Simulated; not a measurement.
## Several settings converged on a (110) slab of LiC (cut from a parent of space group no. 71; 12 atoms in the cell)

```
CELL_PARAMETERS angstrom
      4.03176     0.00000     0.00000
     -4.50406     4.00401     0.00000
      0.00000     0.00000    21.91840
ATOMIC_POSITIONS crystal
  C  0.00000 0.00736 0.31937
  C  0.00000 0.48157 0.41688
  C  0.00000 0.64863 0.45124
  C  0.00000 0.12284 0.54876
  C  0.00000 0.28991 0.58311
  C  0.00000 0.76411 0.68063
  Li 0.52138 0.00515 0.36812
  Li 0.47862 0.48377 0.36812
  Li 0.52138 0.64643 0.50000
  Li 0.47862 0.12504 0.50000
  Li 0.52138 0.28770 0.63187
  Li 0.47862 0.76632 0.63187
```

Base method: PBEsol, default PAW files made with PBE (plane waves).

Base settings: basis.ecutwfc = 420 eV; kpoints.mp_grid.grid = 8 8 1; hamiltonian.xc = pbesol; hamiltonian.pseudopotentials = {kind: paw} (the program's default PAW files); scf.occupations.method = fermi_dirac; scf.occupations.width = 0.02 eV.

The count of work is k-points × plane waves × bands × iterations; it is no time. Core times come from one kind of shared machine, to one figure; runs under 30 s give none.

**The plane-wave cutoff**

The mesh stays at the base's, so the ladder's end is converged at best in this setting alone.

Only quantities that move along the ladder and can be compared are tabulated.

| basis.ecutwfc | free energy less the last step's (meV/atom) | largest difference of a force vector from the last step's (eV/Å) | count of work / last |
|---|---|---|---|
| 210 eV | 659.75 | 0.546 | 0.12 |
| 250 eV | 252.22 | 0.577 | 0.16 |
| 295 eV | 78.26 | 0.314 | 0.21 |
| 355 eV | 14.04 | 0.070 | 0.27 |
| 420 eV | 1.86 | 0.008 | 0.35 |
| 505 eV | 0.43 | 0.002 | 0.46 |
| 630 eV | 0.19 | 0.001 | 0.65 |
| 840 eV | 0.00 | 0.000 | 1.0 |

Coarsest basis.ecutwfc that holds the free energy within 5 meV/atom of the last step, with all finer ones: 420 eV, at 0.35 of the last step's count of work; the step before is off by 14 meV/atom.

Coarsest basis.ecutwfc that holds the forces within 0.01 eV/Å of the last step, with all finer ones: 420 eV, at 0.35 of the last step's count of work; the step before is off by 0.070 eV/Å.

**The depth of the relaxed slab**

On a (110) slab of LiC (cut from a parent of space group no. 71; 4 atoms in the cell), and deeper slabs. Every cut splits C₂ pairs of the crystal and leaves single C atoms on both faces, so these are energies of a face with broken C–C bonds, not of one that keeps the pairs whole. The 4-atom slab starts with no whole pair at all.

In this ladder: relax = atoms; relax.f_tol = 0.02 eV/Å.

Surface energy = (E_slab − N e_bulk)/2A, with e_bulk from the bulk crystal on its finest mesh (1530 k-points); errors per atom of slab and bulk, whose meshes differ, grow with N.

The mesh stays at the base's, so the ladder's end is converged at best in this setting alone.

Only quantities that move along the ladder and can be compared are tabulated.

| atoms | surface energy (J/m²) | relaxation steps | core time / last (rough) |
|---|---|---|---|
| 4 | 1.436 | 13 | 0.07 |
| 8 | 1.520 | 21 | 0.3 |
| 16 | 2.324 | 21 | 0.8 |
| 20 | 2.328 | 18 | 1 |

Smallest size that holds the surface energy within 0.02 J/m² of the last step, with all finer ones: 16; the step before is off by 0.81 J/m². So large a jump suggests that the thin slabs relax into another structure than the thick ones, rather than a slow convergence with depth.

On the base run: the starting cell comes from a database of computed structures (which also holds hypothetical and non-ambient phases and stackings), without a prior relaxation at this level. The slab is cut from that crystal through its C₂ pairs, which leaves single C atoms on both faces, and its faces are unrelaxed. Its lattice was rescaled by up to half a per cent. Spin polarisation is off, though cut faces can carry moments; the slab shows no gap.

Keys are those of the program.
